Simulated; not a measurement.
Data:

```
CELL_PARAMETERS angstrom
      0.00581     2.00393     2.00393
      2.00393     0.00581     2.00393
      2.00974     2.00974     0.00000
ATOMIC_POSITIONS crystal
  Li 0.00000 0.00000 0.00000
  F  0.50000 0.50000 0.50000
```

No spin polarisation.

Method: PBEsol, no SOC. k-mesh 14×14×14 (Γ-centred); smearing 0.05 eV (Fermi–Dirac).

Question: Estimate the gap character.

Answer: Direct at Γ.

Question: What pressure (mean of the normal stresses, compression positive) does the calculation give?

Answer: -0.01 GPa.

Question: Estimate the band gap.

Answer: 9.03 eV.

The cells carry an imposed strain or load. No phonon test of stability was made. The cell was made from LiF in the rock salt structure (space group Fm-3m, No. 225) by this change: tensor shear ε_xy = +0.29 %.
